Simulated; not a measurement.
```yaml
crystal:
  lattice:
    - [4.19200, 0.00000, 0.00000]
    - [-2.09600, 3.63038, 0.00000]
    - [0.00000, 0.00000, 27.36208]
  atoms:
    - { symbol: Cd, position: [0.00000, 0.00000, 0.00006] }
    - { symbol: S, position: [0.00000, 0.00000, 0.09387] }
    - { symbol: Cd, position: [0.66667, 0.33333, 0.12492] }
    - { symbol: S, position: [0.66667, 0.33333, 0.21873] }
    - { symbol: Cd, position: [0.33333, 0.66667, 0.24994] }
    - { symbol: S, position: [0.33333, 0.66667, 0.34376] }
    - { symbol: Cd, position: [0.00000, 0.00000, 0.37496] }
    - { symbol: S, position: [0.00000, 0.00000, 0.46878] }
    - { symbol: Cd, position: [0.66667, 0.33333, 0.50006] }
    - { symbol: S, position: [0.66667, 0.33333, 0.59387] }
    - { symbol: Cd, position: [0.00000, 0.00000, 0.62492] }
    - { symbol: S, position: [0.00000, 0.00000, 0.71873] }
    - { symbol: Cd, position: [0.33333, 0.66667, 0.74994] }
    - { symbol: S, position: [0.33333, 0.66667, 0.84376] }
    - { symbol: Cd, position: [0.66667, 0.33333, 0.87496] }
    - { symbol: S, position: [0.66667, 0.33333, 0.96878] }
```

Computed with PBE (plane waves to 420 eV, PAW). Scalar-relativistic, without spin–orbit coupling; PBE gaps are too small against experiment. Its k-point mesh 9×9×2, Fermi–Dirac width 0.01 eV.

**Question.** Which polytype is this, and how does it compare with the cubic form?

**Answer.** CdS 8H (hccchccc), stacking ACBACABC, hexagonality 25 %, space group P6_3mc (a stacking that need not occur in nature); -0.3 meV/atom against 3C, layer spacing over a = 0.8159 (ideal 0.8165).
